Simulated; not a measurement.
Response to strain in ScCuO2

The reference is ScCuO2 (space group P6_3/mmc, No. 194; a = 3.203 Å, c = 11.284 Å). Axes: x lies along a and z along c of the hexagonal cell.

Strains are applied to the cell and any free atomic positions relax.

Computed with PBEsol, no spin-orbit coupling.

Notes on the quantities. energy relative to the base: free energy F; pressure: mean of the normal stresses, compression positive.

```tsv
change	electron mass	largest internal atomic displacement	energy relative to the base	pressure
base	–	–	0 meV/atom	0.00 GPa
tensor shear ε_xz = +1.20 %	1.1 mₑ along x, 0.91 mₑ along y, 0.99 mₑ along z (at M)	0.024 Å	___	-0.04 GPa
tensor shear ε_xz = +0.40 %	1.1 mₑ along x, 0.90 mₑ along y, 1.00 mₑ along z (at M)	–	0.0 meV/atom	-0.01 GPa
tensor shear ε_xz = +2.00 %	–	0.039 Å	+1.2 meV/atom	___
tensor shear ε_xz = +1.60 %	1.1 mₑ along x, 0.90 mₑ along y, 1.0 mₑ along z (at M)	___	+0.8 meV/atom	-0.07 GPa
tensor shear ε_xz = +0.80 %	1.1 mₑ along x, 0.91 mₑ along y, 1.0 mₑ along z (at M)	0.016 Å	+0.2 meV/atom	-0.02 GPa
```

Task: Some entries are withheld; estimate them.

Result: 
- tensor shear ε_xz = +1.20 %, energy relative to the base: +0.4 meV/atom
- tensor shear ε_xz = +2.00 %, pressure: -0.10 GPa
- tensor shear ε_xz = +1.60 %, largest internal atomic displacement: 0.031 Å

The levels and masses belong to the bands next to the band gap. Effective masses come from finite differences of ±0.01 Å⁻¹. Whether these cells are dynamically stable was not tested. No Hubbard U is applied. The final runs are not spin-polarised.
